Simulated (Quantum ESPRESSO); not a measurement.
# A self-consistent single point of Mg14SiBi (Amm2, 16 atoms in the cell) with Quantum ESPRESSO

Level of theory: PBEsol, SSSP 1.1.2 efficiency (PBE) pseudopotentials (plane waves; Quantum ESPRESSO).

Input:

```fortran
&control
 calculation = 'scf'
 prefix = 'scf'
 outdir = './work'
 pseudo_dir = './'
 tprnfor = .true.
 tstress = .true.
/
&system
 ibrav = 0
 nat = 16
 ntyp = 3
 ecutwfc = 50
 ecutrho = 400
 occupations = 'smearing'
 smearing = 'methfessel-paxton'
 degauss = 0.019992
 input_dft = 'pbesol'
/
&electrons
 conv_thr = 1e-10
/
ATOMIC_SPECIES
Mg    24.3050  Mg.pbe-n-kjpaw_psl.0.3.0.UPF
Si    28.0850  Si.pbe-n-rrkjus_psl.1.0.0.UPF
Bi   208.9804  Bi_pbe_v1.uspp.F.UPF
ATOMIC_POSITIONS crystal
Mg    0.0000000000    0.1650200000    0.1650200000
Mg    0.0000000000    0.6643700000    0.6643700000
Mg    0.5000000000    0.1642700000    0.6656500000
Mg    0.5000000000    0.6656500000    0.1642700000
Mg    0.0000000000    0.1671900000    0.6651100000
Mg    0.0000000000    0.6651100000    0.1671900000
Mg    0.2512800000    0.3267200000    0.8423000000
Mg    0.7487200000    0.8423000000    0.3267200000
Mg    0.7487200000    0.3267200000    0.8423000000
Mg    0.2512800000    0.8423000000    0.3267200000
Mg    0.2549400000    0.3310200000    0.3310200000
Mg    0.7450600000    0.3310200000    0.3310200000
Mg    0.2451300000    0.8355100000    0.8355100000
Mg    0.7548700000    0.8355100000    0.8355100000
Si    0.5000000000    0.1691300000    0.1691300000
Bi    0.5000000000    0.6681600000    0.6681600000
K_POINTS automatic
2 5 5  1 1 1
CELL_PARAMETERS angstrom
  10.4559090000     0.0000000000     0.0000000000
   0.0000000000     3.3453880000     5.5283390000
   0.0000000000    -3.3453880000     5.5283390000
```

Output, abridged:

```
     file Mg.pbe-n-kjpaw_psl.0.3.0.UPF: wavefunction(s)  3S renormalized

     Message from routine setup:
     using ibrav=0 with symmetry is DISCOURAGED, use correct ibrav instead
     G-vector sticks info
     --------------------
     sticks:   dense  smooth     PW     G-vecs:    dense   smooth      PW
     Sum        7661    3851   1083               352487   124687   18457

     bravais-lattice index     =            0
     lattice parameter (alat)  =      19.7588  a.u.
     unit-cell volume          =    2609.9342 (a.u.)^3
     number of atoms/cell      =           16
     number of atomic types    =            3
     number of electrons       =        47.00
     number of Kohn-Sham states=           29
     kinetic-energy cutoff     =      50.0000  Ry
     charge density cutoff     =     400.0000  Ry
     scf convergence threshold =      1.0E-10
     mixing beta               =       0.7000
     number of iterations used =            8  plain     mixing
     Exchange-correlation= PBESOL
                           (   1   4  10   8   0   0   0)

     crystal axes: (cart. coord. in units of alat)
               a(1) = (   1.000000   0.000000   0.000000 )
               a(2) = (   0.000000   0.319952   0.528729 )
               a(3) = (   0.000000  -0.319952   0.528729 )

     reciprocal axes: (cart. coord. in units 2 pi/alat)
               b(1) = (  1.000000  0.000000 -0.000000 )
               b(2) = ( -0.000000  1.562735  0.945665 )
               b(3) = (  0.000000 -1.562735  0.945665 )

     ./Mg.pbe-n-kjpaw_psl.0.3.0.UPF
     Pseudo is Projector augmented-wave + core cor, Zval =  2.0
     Shape of augmentation charge: PSQ
     Using radial grid of 1129 points,  4 beta functions with:
     Q(r) pseudized with 0 coefficients

     ./Si.pbe-n-rrkjus_psl.1.0.0.UPF
     Pseudo is Ultrasoft + core correction, Zval =  4.0
     Using radial grid of 1141 points,  6 beta functions with:
   [... lines left out ...]
        16        Bi     tau(  16) = (   0.5000000   0.0000000   0.7065507  )

     number of k points=     9  Methfessel-Paxton smearing, width (Ry)=  0.0200
                       cart. coord. in units 2pi/alat
        k(    1) = (   0.2500000   0.0000000   0.1891329), wk =   0.1600000
        k(    2) = (   0.2500000  -0.3125470   0.3782658), wk =   0.3200000
        k(    3) = (   0.2500000   0.9376409  -0.3782658), wk =   0.3200000
        k(    4) = (   0.2500000   0.6250940  -0.1891329), wk =   0.3200000
        k(    5) = (   0.2500000   0.3125470   0.0000000), wk =   0.1600000
        k(    6) = (   0.2500000   0.0000000   0.5673988), wk =   0.1600000
        k(    7) = (   0.2500000   1.2501879  -0.1891329), wk =   0.3200000
        k(    8) = (   0.2500000   0.9376409   0.0000000), wk =   0.1600000
        k(    9) = (   0.2500000   0.0000000  -0.9456646), wk =   0.0800000

     Dense  grid:   352487 G-vectors     FFT dimensions: ( 125,  80,  80)

     Smooth grid:   124687 G-vectors     FFT dimensions: (  90,  60,  60)

     Initial potential from superposition of free atoms

     starting charge      45.9865, renormalised to      47.0000

     negative rho (up, down):  4.266E-02 0.000E+00
     Self-consistent Calculation

     iteration #  1     ecut=    50.00 Ry     beta= 0.70
     Davidson diagonalization with overlap
     ethr =  1.00E-02,  avg # of iterations =  2.1

     negative rho (up, down):  4.342E-02 0.000E+00

     total energy              =    -653.00779026 Ry
     estimated scf accuracy    <       2.25240729 Ry

     iteration #  2     ecut=    50.00 Ry     beta= 0.70
     Davidson diagonalization with overlap
     ethr =  4.79E-03,  avg # of iterations =  8.8

     negative rho (up, down):  4.266E-02 0.000E+00

     total energy              =    -649.22150426 Ry
     estimated scf accuracy    <      62.32272897 Ry

     iteration #  3     ecut=    50.00 Ry     beta= 0.70
     Davidson diagonalization with overlap
     ethr =  4.79E-03,  avg # of iterations =  6.2

     negative rho (up, down):  4.297E-02 0.000E+00

     total energy              =    -654.55086541 Ry
     estimated scf accuracy    <       0.16210417 Ry

   [... 10 blocks of this kind left out ...]

     iteration # 14     ecut=    50.00 Ry     beta= 0.70
     Davidson diagonalization with overlap
     ethr =  3.31E-11,  avg # of iterations =  1.8

     negative rho (up, down):  4.366E-02 0.000E+00

     total energy              =    -654.62601013 Ry
     estimated scf accuracy    <          1.5E-09 Ry

     iteration # 15     ecut=    50.00 Ry     beta= 0.70
     Davidson diagonalization with overlap
     ethr =  3.09E-12,  avg # of iterations =  8.1

     negative rho (up, down):  4.366E-02 0.000E+00
     End of self-consistent calculation

          k = 0.2500 0.0000 0.1891 ( 15594 PWs)   bands (ev):

   -18.4327 -18.4313 -18.4311 -18.4229 -18.4196  -6.9987  -2.9728  -2.1180
    -1.0576   0.1835   0.1970   0.8656   1.4280   1.6917   1.8379   1.8789
     2.2230   2.3723   2.4957   2.7851   2.8805   3.0151   3.6417   3.6436
     3.9752   4.0746   4.3900   4.5443   4.8399

          k = 0.2500-0.3125 0.3783 ( 15570 PWs)   bands (ev):

   -18.4327 -18.4312 -18.4310 -18.4229 -18.4195  -6.9485  -3.1966  -1.8585
    -0.8950  -0.1725   0.2418   0.6254   0.9224   1.1060   1.3487   1.6624
     2.2137   2.2928   2.8513   3.0207   3.2244   3.4969   4.0706   4.1032
     4.2374   4.3399   4.9561   5.0411   5.4601

   [... 7 blocks of this kind left out ...]

     the Fermi energy is     4.1853 ev

!    total energy              =    -654.62601013 Ry
     estimated scf accuracy    <          1.3E-11 Ry
     smearing contrib. (-TS)   =      -0.00308407 Ry
     internal energy E=F+TS    =    -654.62292606 Ry

     The total energy is F=E-TS. E is the sum of the following terms:
     one-electron contribution =    -118.05965681 Ry
     hartree contribution      =      77.07336740 Ry
     xc contribution           =     -92.01792772 Ry
     ewald contribution        =     -95.48196120 Ry
     one-center paw contrib.   =    -426.13674774 Ry

     convergence has been achieved in  15 iterations

     negative rho (up, down):  4.366E-02 0.000E+00

     Forces acting on atoms (cartesian axes, Ry/au):

     atom    1 type  1   force =     0.00000000    0.00000000    0.00085197
     atom    2 type  1   force =     0.00000000    0.00000000   -0.00047327
     atom    3 type  1   force =     0.00000000   -0.00015034   -0.00048307
     atom    4 type  1   force =     0.00000000    0.00015034   -0.00048307
     atom    5 type  1   force =     0.00000000    0.00138882   -0.00153526
     atom    6 type  1   force =     0.00000000   -0.00138882   -0.00153526
     atom    7 type  1   force =     0.00597880    0.00016506   -0.00229582
     atom    8 type  1   force =    -0.00597880   -0.00016506   -0.00229582
     atom    9 type  1   force =    -0.00597880    0.00016506   -0.00229582
     atom   10 type  1   force =     0.00597880   -0.00016506   -0.00229582
     atom   11 type  1   force =     0.00317281    0.00000000    0.00327214
     atom   12 type  1   force =    -0.00317281    0.00000000    0.00327214
     atom   13 type  1   force =     0.00071248    0.00000000    0.00204638
     atom   14 type  1   force =    -0.00071248    0.00000000    0.00204638
     atom   15 type  2   force =     0.00000000    0.00000000    0.00241241
     atom   16 type  3   force =     0.00000000    0.00000000   -0.00020821

     Total force =     0.015199     Total SCF correction =     0.000012

     negative rho (up, down):  4.366E-02 0.000E+00
          total   stress  (Ry/bohr**3)                   (kbar)     P=      -27.73
  -0.00021875   0.00000000   0.00000000          -32.18        0.00        0.00
   0.00000000  -0.00018708   0.00000000            0.00      -27.52        0.00
   0.00000000   0.00000000  -0.00015966            0.00        0.00      -23.49

   JOB DONE.
```

The run converged in 15 iterations.

The starting cell comes from a database of computed structures (which also holds hypothetical and non-ambient phases and stackings), without a prior relaxation at this level. Its lattice was rescaled by a random factor within 2.5 % of one.

Cost on one core of a shared machine: roughly 4 min.
